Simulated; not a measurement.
## Worked sum: formation energy of LaC2 (I4/mmm) from the elements

Subject: the formation energy of LaC2 (I4/mmm) from the elements. Reaction: La (P6₃/mmc) + 2 C (graphite) → LaC2 (I4/mmm). Negative: the products are lower in energy. The value is per atom of the solid.

LaC2 (I4/mmm), 3 atoms in the cell. Conventional cell: a = 3.912 Å, b = 3.912 Å, c = 6.544 Å, α = 90.00°, β = 90.00°, γ = 90.00°.

The program with PAW potentials; structures come from PBE+D3(BJ) relaxations, nuclei static, no net charge. The program runs with its default PAW set. Other levels take these structures, unless marked own geometry. The lattices are those relaxed with PBE+D3(BJ), so at other levels the solids can be strained, which adds to the spread. A dispersion term (D3(BJ), or D4 for r2SCAN) was computed beside these levels and is taken off wherever the name lacks it. Spin-orbit coupling is left out.

Total energies of the cells in eV, at zero smearing width. They compare only within one column; the weights balance every element.

```tsv
cell	atoms	weight	r2SCAN	r2SCAN+D4 (own geometry)
LaC2 (I4/mmm)	3	+4	-6768.96777	-6769.23006
La (P6₃/mmc)	4	−1	-25058.64298	-25059.05466
C (graphite)	4	−2	-1006.66207	-1006.97076
```

r2SCAN: 4 × (-6768.96777) − (-25058.64298) − 2 × (-1006.66207) = -3.904 eV; dividing by 12 atoms gives -0.33 eV/atom.

r2SCAN+D4 (own geometry): 4 × (-6769.23006) − (-25059.05466) − 2 × (-1006.97076) = -3.924 eV; dividing by 12 atoms gives -0.33 eV/atom.

What follows from the r2SCAN value: A formula unit of LaC2 has 3 atoms, so it forms with -0.3253 × 3 = -0.976 eV, or -94.2 kJ/mol at 96.485 kJ/mol per eV.
